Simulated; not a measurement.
## polar orthorhombic HfO2 (1 0 0) on alpha cristobalite (0 0 1), 2 Ga on Hf sites and one O taken out at each interface (film strained to the substrate, faces as cut)

A periodic stack without vacuum, polar orthorhombic HfO2 (1 0 0) on alpha cristobalite (0 0 1), 2 Ga on Hf sites and one O taken out at each interface (film strained to the substrate, faces as cut): substrate slab Si8O16, film Hf8Ga4O22, surface cells [[0, 1], [-1, 0]] and [[0, 1], [-1, 0]], film strained by -0.4 and +0.3 %, faces O/O and Hf/Hf as cut (like faces can put a slab off its formula).

The start was prepared with a machine-learned potential, and the result is one local minimum, with the in-plane cell held and forces under 0.04 eV/Å; the film can end far from its bulk form.

Level of theory: PBE (plane waves to 420 eV, PAW). No spin–orbit coupling; the runs are not spin-polarised; PBE gaps are too small against experiment. Its k-point mesh 5×5×1, Fermi–Dirac width 0.05 eV.

```
Property                                                                                    Value
--------------------------------------------------------------------------------  ---------------
interface area                                                                            25.8 Å²
period                                                                                    30.60 Å
gaps between the outermost planes at the two interfaces                           1.65 and 1.46 Å
O–Si contacts across the interfaces within 1.22 times the sum of covalent radii    2, mean 1.69 Å
Ga–O contacts across the interfaces within 1.22 times the sum of covalent radii    2, mean 1.81 Å
Ga–Si contacts across the interfaces within 1.22 times the sum of covalent radii   1, mean 2.52 Å
```

```yaml
crystal:
  lattice:
    - [5.08263, 0.00099, 0.09718]
    - [0.00266, 5.07684, -0.27716]
    - [2.76491, -0.53925, 30.73437]
  atoms:
    - { symbol: Si, position: [0.10475, 0.06728, 0.14301] }
    - { symbol: Si, position: [0.83011, 0.58904, 0.02889] }
    - { symbol: Si, position: [0.64361, 0.11390, 0.08373] }
    - { symbol: Si, position: [0.13265, 0.59272, 0.20217] }
    - { symbol: O, position: [0.15637, 0.28945, 0.18156] }
    - { symbol: O, position: [0.33860, 0.07125, 0.10293] }
    - { symbol: O, position: [0.67212, 0.39294, 0.06136] }
    - { symbol: O, position: [0.82511, 0.11757, 0.12391] }
    - { symbol: O, position: [0.14575, 0.56640, 0.02775] }
    - { symbol: O, position: [0.08610, 0.78101, 0.16335] }
    - { symbol: O, position: [0.40504, 0.67996, 0.22201] }
    - { symbol: O, position: [0.72415, 0.88534, 0.04514] }
    - { symbol: Si, position: [0.95848, 0.18547, 0.38092] }
    - { symbol: Si, position: [0.59255, 0.69283, 0.26149] }
    - { symbol: Si, position: [0.49763, 0.21998, 0.32108] }
    - { symbol: Si, position: [0.05808, 0.72219, 0.43490] }
    - { symbol: O, position: [0.01743, 0.41926, 0.41735] }
    - { symbol: O, position: [0.20483, 0.14526, 0.34289] }
    - { symbol: O, position: [0.48061, 0.49742, 0.29845] }
    - { symbol: O, position: [0.69574, 0.25642, 0.35880] }
    - { symbol: O, position: [0.89175, 0.61056, 0.24140] }
    - { symbol: O, position: [0.90669, 0.91601, 0.40591] }
    - { symbol: O, position: [0.37068, 0.81142, 0.43534] }
    - { symbol: O, position: [0.60086, 0.99168, 0.28368] }
    - { symbol: Hf, position: [0.30681, 0.45076, 0.56865] }
    - { symbol: Hf, position: [0.74999, 0.43757, 0.63858] }
    - { symbol: Ga, position: [0.82655, 0.92951, 0.54909] }
    - { symbol: Ga, position: [0.32881, 0.90431, 0.49389] }
    - { symbol: O, position: [0.09223, 0.23823, 0.61665] }
    - { symbol: O, position: [0.63937, 0.23350, 0.57597] }
    - { symbol: O, position: [0.15358, 0.18133, 0.52679] }
    - { symbol: O, position: [0.50491, 0.73752, 0.53328] }
    - { symbol: O, position: [0.96977, 0.75672, 0.48922] }
    - { symbol: O, position: [0.97775, 0.71576, 0.58884] }
    - { symbol: O, position: [0.43992, 0.66293, 0.62396] }
    - { symbol: Hf, position: [0.05853, 0.55239, 0.74259] }
    - { symbol: Hf, position: [0.48946, 0.51440, 0.81745] }
    - { symbol: Hf, position: [0.62367, 0.04686, 0.72964] }
    - { symbol: Hf, position: [0.19088, 0.94735, 0.65482] }
    - { symbol: O, position: [0.81335, 0.27944, 0.78905] }
    - { symbol: O, position: [0.36806, 0.32656, 0.75785] }
    - { symbol: O, position: [0.50815, 0.17872, 0.66869] }
    - { symbol: O, position: [0.95256, 0.23948, 0.70129] }
    - { symbol: O, position: [0.31565, 0.80594, 0.71365] }
    - { symbol: O, position: [0.86817, 0.73029, 0.68295] }
    - { symbol: O, position: [0.73319, 0.77610, 0.77195] }
    - { symbol: O, position: [0.17895, 0.73843, 0.80295] }
    - { symbol: Ga, position: [0.90515, 0.56124, 0.91721] }
    - { symbol: Ga, position: [0.36408, 0.63538, 0.98003] }
    - { symbol: Hf, position: [0.37727, 0.09003, 0.90436] }
    - { symbol: Hf, position: [0.92854, 0.01784, 0.83289] }
    - { symbol: O, position: [0.21735, 0.43420, 0.93491] }
    - { symbol: O, position: [0.23861, 0.25985, 0.84743] }
    - { symbol: O, position: [0.71457, 0.33142, 0.88204] }
    - { symbol: O, position: [0.03436, 0.87503, 0.89516] }
    - { symbol: O, position: [0.59128, 0.82845, 0.85774] }
    - { symbol: O, position: [0.72663, 0.53262, 0.97849] }
    - { symbol: O, position: [0.43389, 0.95237, 0.95903] }
```
